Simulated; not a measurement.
# A hop between equivalent sites of interstitial H in RbBr (Fm-3m), charge state +1

Defect: interstitial H in RbBr (Fm-3m), charge state +1. These are PBE, PAW (plane waves to 420 eV) values and carry that method's errors.

Cell of 64 host sites held at the relaxed PBE lattice; the Γ point alone; Fermi-Dirac width 0.01 eV, spin-restricted; finite-size errors left in. No zero-point or tunnelling terms. The charge state is imposed; whether it is stable for some Fermi level was not computed. Sites that were not tried may lie lower.

Barriers: single points on a 2×2×2 k-point mesh shifted by half a step at the bands' geometries.

```
Route                                        Start site over the lowest site run (eV)  Hop (Å)  Forward barrier (eV)  Backward barrier (eV)  Neighbours at the start  Neighbours at the saddle  Saddle order  Forward, on the band's own sampling (eV)
-------------------------------------------  ----------------------------------------  -------  --------------------  ---------------------  -----------------------  ------------------------  ------------  ----------------------------------------
several atoms move together, H the farthest                                      0.00     2.46                  0.38                   0.38           2 Br at 1.73 Å              Br at 1.46 Å   first order                                      0.38
```

Paths come from climbing-image nudged elastic band runs.
